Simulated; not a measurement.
Step 6 of the relaxation of Mg interstitial in wurtzite GaN, charge +2: positions (Å) and forces (eV/Å). All values below come from PBE, PAW (plane waves to 420 eV). 2×2×2 shifted k-points, no spin polarisation. The relaxation began from host sites, with small random moves. Other starts of this defect can end lower.

```
97
Lattice="9.6554 0.0000 0.0000 0.0000 11.1491 0.0000 0.0000 0.0000 10.4862" Properties=species:S:1:pos:R:3:forces:R:3 pbc="T T T"
Ga    -0.0378     1.8990     5.2944    0.0937   -0.0162   -0.0466
Ga    -0.0034     3.7559     2.6292    0.0282   -0.0121   -0.0063
Ga     1.7667     1.0364     2.9396   -0.0962   -0.0329   -0.4350
Ga     1.6268     4.6582     5.2298    0.0073   -0.0090   -0.0040
N     -0.0265     1.8944     2.0177    0.4564   -0.1053   -0.1966
N      0.0038     3.7315     4.6034   -0.0211   -0.0038    0.0123
N      1.6215     0.9427     4.7984    0.0186   -0.0288   -0.1239
N      1.6157     4.6522     1.9743   -0.0243   -0.0348   -0.0159
Ga    -0.2124     2.1285    10.1729    0.6115   -0.0864    0.2185
Ga    -0.0024     3.8064     7.7804   -0.0039   -0.0144   -0.0202
Ga     1.6028     0.9266     7.8382   -0.0164   -0.0036    0.0308
Ga     1.6352     4.6821    10.4959    0.0421    0.0081    0.0335
N     -0.0195     1.8911     7.2687   -0.0027   -0.0218    0.0425
N     -0.0174     3.9161     9.7637   -0.0772   -0.1726    0.0096
N      1.5306     0.8926     9.8305    0.0142    0.0129    0.1819
N      1.6340     4.6643     7.1987   -0.0145    0.0037    0.0159
Ga     0.0079     7.4116     5.2405    0.0072   -0.0016    0.0103
Ga     0.0167     9.2310     2.6735    0.0738   -0.1079    0.0360
Ga     1.6269     6.5053     2.6193    0.0025    0.0202    0.0026
Ga     1.6282    10.1722     5.2881    0.0343    0.1184   -0.0409
N      0.0073     7.4155     1.9728   -0.0179    0.0323   -0.0152
N      0.0140     9.2858     4.6239   -0.0328    0.0082   -0.0267
N      1.6204     6.5094     4.5827   -0.0039   -0.0038   -0.0013
N      1.6325    10.1828     2.0011    0.1995    0.3376   -0.1799
Ga    -0.0077     7.3884    10.4936    0.0192    0.0054    0.0073
Ga    -0.0114     9.2684     7.8205    0.0296   -0.0197   -0.0074
Ga     1.6281     6.5149     7.8509   -0.0101   -0.0066    0.0109
Ga     1.7468     9.8906    10.2251    0.2185    0.5924    0.2014
N      0.0062     7.4189     7.2100    0.0085    0.0261    0.0149
N     -0.0112     9.2565     9.8209    0.0435    0.1164    0.0714
N      1.6304     6.5264     9.8317   -0.0073    0.0180   -0.0034
N      1.6318    10.1938     7.2602   -0.0107    0.0115    0.0377
Ga     3.2776     1.9007     5.3337   -0.0842   -0.0465   -0.0775
Ga     3.2340     3.7470     2.6274    0.0161   -0.0851   -0.0084
Ga     4.8397     0.9305     2.6347   -0.0382    0.0759    0.0076
Ga     4.8369     4.6570     5.2412   -0.0136   -0.0240   -0.0003
N      3.2146     1.8597     2.0004    0.1273    0.1231   -0.0522
N      3.2284     3.7171     4.5988    0.0048    0.0189    0.0168
N      4.8242     0.9407     4.6024    0.0155   -0.0222    0.0189
N      4.8365     4.6505     1.9669   -0.0014    0.0364    0.0029
Ga     3.1637     1.8421    10.4853    0.0096    0.0005    0.1471
Ga     3.2217     3.7336     7.8843    0.0003   -0.0113   -0.0055
Ga     4.8285     0.9268     7.8862   -0.0087    0.0237   -0.0166
Ga     4.8333     4.6247    10.4837   -0.0165   -0.0446    0.0332
N      3.2245     1.8684     7.2780   -0.0293   -0.0275    0.0088
N      3.2038     3.7031     9.8592   -0.0103    0.0034   -0.0361
N      4.7901     0.9263     9.8612    0.0007   -0.0296   -0.0279
N      4.8282     4.6384     7.2137   -0.0062    0.0093    0.0112
Ga     3.2362     7.4183     5.2189    0.0009    0.0226    0.0054
Ga     3.2686     9.2739     2.6270   -0.1463    0.0135    0.0144
Ga     4.8516     6.5065     2.6190   -0.0206   -0.0169   -0.0112
Ga     4.8526    10.2298     5.2281   -0.0332    0.0401   -0.0162
N      3.2399     7.4293     1.9662    0.0039    0.0008   -0.0108
N      3.2375     9.2943     4.5984    0.0174   -0.0228   -0.0004
N      4.8457     6.5049     4.5832    0.0149    0.0181    0.0014
N      4.8560    10.2275     1.9760    0.0259   -0.0058   -0.0077
Ga     3.2794     7.3518    10.4884   -0.0119    0.0196    0.0230
Ga     3.2909     9.2540     7.7828   -0.0017   -0.0010   -0.0291
Ga     4.8457     6.4914     7.8448   -0.0144   -0.0146    0.0135
Ga     4.8669    10.2297    10.5008    0.0046    0.0648   -0.0045
N      3.2392     7.4108     7.1863   -0.0009    0.0151    0.0156
N      3.3873     9.1856     9.7638   -0.1866    0.0038    0.0220
N      4.8633     6.4632     9.8212    0.0057    0.0226   -0.0074
N      4.8568    10.2380     7.1963    0.0053   -0.0186    0.0199
Ga     6.4263     1.8750     5.2496   -0.0176   -0.0146    0.0043
Ga     6.4346     3.7303     2.6282   -0.0088   -0.0006   -0.0226
Ga     8.0082     0.9674     2.6769   -0.1542    0.1296    0.0864
Ga     8.0333     4.6655     5.2224    0.0137   -0.0229    0.0072
N      6.4234     1.8711     1.9826    0.0620   -0.0597   -0.0243
N      6.4377     3.7203     4.5913    0.0029    0.0026    0.0154
N      8.0440     0.9379     4.6310    0.0017   -0.0261   -0.0360
N      8.0399     4.6566     1.9680    0.0034    0.0006   -0.0151
Ga     6.3806     1.8710    10.5023   -0.0081    0.0051    0.0473
Ga     6.4336     3.7213     7.8532    0.0191   -0.0063    0.0172
Ga     8.0114     0.9204     7.8187    0.0139    0.0397   -0.0189
Ga     7.9876     4.7193    10.4893   -0.0095   -0.0264    0.0316
N      6.4194     1.8630     7.2191    0.0106   -0.0061    0.0260
N      6.4420     3.7061     9.8317    0.0179    0.0008    0.0069
N      7.9939     0.9279     9.8209    0.1119   -0.0194    0.0889
N      8.0205     4.6693     7.1888    0.0168   -0.0068    0.0204
Ga     6.4444     7.4430     5.2299    0.0021   -0.0202   -0.0084
Ga     6.4693     9.2995     2.6120   -0.0730   -0.0627    0.0458
Ga     8.0435     6.5087     2.6233    0.0245   -0.0173   -0.0107
Ga     8.0539    10.2186     5.2425    0.0024    0.0143   -0.0037
N      6.4514     7.4494     1.9620    0.0198    0.0587   -0.0001
N      6.4582     9.3033     4.5773    0.0183   -0.0026   -0.0265
N      8.0503     6.5155     4.5850   -0.0103    0.0172    0.0011
N      8.1157    10.2575     1.9534    0.2453    0.1405   -0.0736
Ga     6.4319     7.4390    10.4807   -0.0038   -0.0557   -0.0048
Ga     6.4415     9.2861     7.8431   -0.0143    0.0036   -0.0304
Ga     8.0383     6.5167     7.8457    0.0024   -0.0142    0.0121
Ga     8.0069    10.1897    10.4571   -0.1748   -0.1299   -0.1500
N      6.4377     7.4422     7.2020    0.0068    0.0162   -0.0067
N      6.4394     9.2909     9.8201    0.0652    0.0406    0.0280
N      8.0312     6.5375     9.8211    0.0050    0.0192   -0.0075
N      8.0538    10.2178     7.2132   -0.0022    0.0028    0.0272
Mg     0.5368     0.3182     1.0053   -1.3895   -0.7732    0.1097
```

The cell's energy here lies 1.11 eV above the relaxed end, reached after 11 steps.
